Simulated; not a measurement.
Base system: LiBr in the rock salt structure (space group Fm-3m, No. 225; a = 5.511 Å). Axes: x, y, z lie along the cube axes.

All numbers come from plane-wave PAW DFT at the PBE level (unnamed code 420 eV), without spin-orbit coupling.

One thing is altered: tensor shear ε_xz = −0.81 % (engineering shear γ = -0.0162); the atoms relax in the strained cell.

**Question.** Predict the stress tensor and what it implies for the stiffness.

**Answer.** Stress of the strained cell less that of the base (GPa, compression positive):
```
   0.01    0.00    0.31
   0.00    0.00    0.00
   0.31    0.00    0.01
```

Then −Δσ/γ with γ = 2ε = -0.0162 gives relaxed-ion elastic constants: C55 ≈ 19 GPa.

No phonon test of stability was made.
